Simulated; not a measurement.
Start of a relaxation of zinc blende CuI, (110) cell, strained to CdSe (held in plane at the lattice of CdSe):

```
CELL_PARAMETERS angstrom
      4.38166     0.00000     0.00000
      0.00000     6.19481     0.00000
      0.00000     0.00000     4.22573
ATOMIC_POSITIONS crystal
  Cu 0.00000 0.00000 0.00000
  I  0.50000 0.25000 0.00000
  Cu 0.50000 0.50000 0.50000
  I  0.00000 0.75000 0.50000
```

The numbers are results of PBE (plane waves to 420 eV, PAW), not measurements. Scalar-relativistic, without spin–orbit coupling. Its k-point mesh 7×5×7, Fermi–Dirac width 0.01 eV.

Held fixed: cell quantities a, b, angles; free forces relaxed under 0.01 eV/Å.

Problem. What does it relax into, and how much energy is released?

Solution. The energy falls by 0.004 eV, and the end has space group Imm2, which the start had and the run cannot lower.

```
CELL_PARAMETERS angstrom
      4.38166     0.00000     0.00000
      0.00000     6.19481     0.00000
      0.00000     0.00000     4.23230
ATOMIC_POSITIONS crystal
  Cu 0.00000 0.00344 0.00000
  I  0.50000 0.24656 0.00000
  Cu 0.50000 0.50344 0.50000
  I  0.00000 0.74656 0.50000
```
